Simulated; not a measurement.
Ti on the (111) surface of silicon (2x2 Si adatom at T4; a constructed slab, bottom: 4 H on 4 bottom sites), one in a cell of 52 Å², energies for each. Energies are against an atom of hcp Ti, without zero-point or thermal terms; each row is named by its start (#2, #3: further inequivalent places of a kind).

These are PBE (plane waves to 420 eV, PAW) values and carry that method's errors.

Set-up: 38 atoms, 12.9 Å thick at the start with caps and adatoms under the adsorbate (thin: gaps and levels are the slab's own); mesh 3x3x1; 0.01 eV smearing; dipole correction on; 20 atoms held, the rest relaxed; each run with such symmetry as its start has; spin-polarised, no spin-orbit, no U, no dispersion correction.

A negative adsorption energy means that the adsorbate is more stable on the surface than in its reference. Starts that drift may end in the same place. Heights count from the host atoms within 0.3 Å of the top one. Moments of ungapped slabs depend on the mesh.

```csv
starting site,E_ads (eV),height (Å),nearest host atom (Å),bonded to,change of the vacuum step (eV),lateral drift (Å),moment (μB)
top Si,3.77,2.53,Si 2.53,Si,-1.50,0.0,4.0
top Si #2,3.17,1.21,Si 2.54,Si,-1.36,0.0,4.0
over Si at depth 1.3 Å (the adsorbate broke or entered a bond of the host),2.35,0.73,Si 2.49,2 Si,-1.27,0.7,2.0
bridge Si-Si (span 4.5 Å) (the adsorbate ended below the top plane of the host),0.24,-0.78,Si 2.40,7 Si,-0.20,0.3,0.0
```
